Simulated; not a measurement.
Take Sn (space group I4_1/amd, No. 141) as the base.

```
CELL_PARAMETERS angstrom
     -2.97350     2.97350     1.60615
      2.97350    -2.97350     1.60615
      2.97350     2.97350    -1.60615
ATOMIC_POSITIONS crystal
  Sn 0.75000 0.25000 0.50000
  Sn 0.00000 0.00000 0.00000
```

Cartesian axes are those of the cell as printed.

Method: PBE, no spin-orbit coupling.

Strains are applied to the cell and any free atomic positions relax; under biaxial strain the out-of-plane vector relaxes too.

One change was made to it. Results:

| quantity | base | after |
|---|---|---|
| energy relative to the base (free energy F) | 0 meV/atom | +0.1 meV/atom |
| pressure (mean of the normal stresses, compression positive) | 0.0 GPa | 0.2 GPa |
| band gap | zero | zero |

### Question
What was done to the base?
A) uniaxial strain ε_zz = −0.37 %
B) biaxial strain −4.45 %, plane normal [001], relaxed out of plane
C) uniaxial strain ε_xx = +1.31 %
D) biaxial strain +2.00 %, plane normal [001], relaxed out of plane

### Answer
A, uniaxial strain ε_zz = −0.37 %. For comparison, the pressure in the other runs: biaxial strain −4.45 %, plane normal [001], relaxed out of plane gives 3.3 GPa; uniaxial strain ε_xx = +1.31 % gives -0.6 GPa; biaxial strain +2.00 %, plane normal [001], relaxed out of plane gives -1.3 GPa.

A biaxial case was relaxed in a doubled cell and then solved in the primitive one. Without a gap, meshes like the base's 16×16×16 leave anisotropic stresses uncertain by several tenths of a GPa, and small strain energies with them. Whether these cells are dynamically stable was not tested.
